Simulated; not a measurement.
```yaml
crystal:
  lattice:
    - [3.84516, 0.00000, 0.00000]
    - [0.00000, 6.30568, 0.00000]
    - [0.00000, 0.00000, 21.29063]
  atoms:
    - { symbol: Zn, position: [0.00000, 0.00883, 0.00326] }
    - { symbol: S, position: [0.00000, 0.38072, 0.99859] }
    - { symbol: Zn, position: [0.50000, 0.50688, 0.05085] }
    - { symbol: S, position: [0.50000, 0.88084, 0.05468] }
    - { symbol: Zn, position: [0.50000, 0.00688, 0.15907] }
    - { symbol: S, position: [0.50000, 0.38084, 0.15524] }
    - { symbol: Zn, position: [0.00000, 0.50883, 0.20666] }
    - { symbol: S, position: [0.00000, 0.88072, 0.21133] }
    - { symbol: Zn, position: [0.00000, 0.99036, 0.31713] }
    - { symbol: Se, position: [0.00000, 0.37628, 0.31563] }
    - { symbol: Zn, position: [0.50000, 0.49360, 0.37636] }
    - { symbol: Se, position: [0.50000, 0.87748, 0.37934] }
    - { symbol: Zn, position: [0.50000, 0.99338, 0.49030] }
    - { symbol: Se, position: [0.50000, 0.37689, 0.48672] }
    - { symbol: Zn, position: [0.00000, 0.49365, 0.54768] }
    - { symbol: Se, position: [0.00000, 0.87709, 0.55158] }
    - { symbol: Zn, position: [0.00000, 0.99365, 0.66225] }
    - { symbol: Se, position: [0.00000, 0.37709, 0.65835] }
    - { symbol: Zn, position: [0.50000, 0.49338, 0.71962] }
    - { symbol: Se, position: [0.50000, 0.87689, 0.72320] }
    - { symbol: Zn, position: [0.50000, 0.99360, 0.83357] }
    - { symbol: Se, position: [0.50000, 0.37748, 0.83058] }
    - { symbol: Zn, position: [0.00000, 0.49036, 0.89279] }
    - { symbol: Se, position: [0.00000, 0.87628, 0.89429] }
```

Calculation: PBE (plane waves to 420 eV, PAW). Spin–orbit coupling is left out; PBE gaps are too small against experiment. Its k-point mesh 6×4×1, Fermi–Dirac width 0.01 eV.

Problem. This cell holds two materials in layers. Name them, and give its gap.

Solution. A (10-10) superlattice of 2 layers of ZnS and 4 of ZnSe (both in the wurtzite type), in-plane lattice that of ZnS; the cell holds Zn12S4Se8 (ZnS and ZnSe held in this type, which need not be the stable form).
The strain of bulk ZnSe held on this lattice, in plane and along the normal is -5.01 and -5.13 %, then +4.42 % and the PBE gap of the superlattice over the mesh and listed points off it is 1.31 eV.
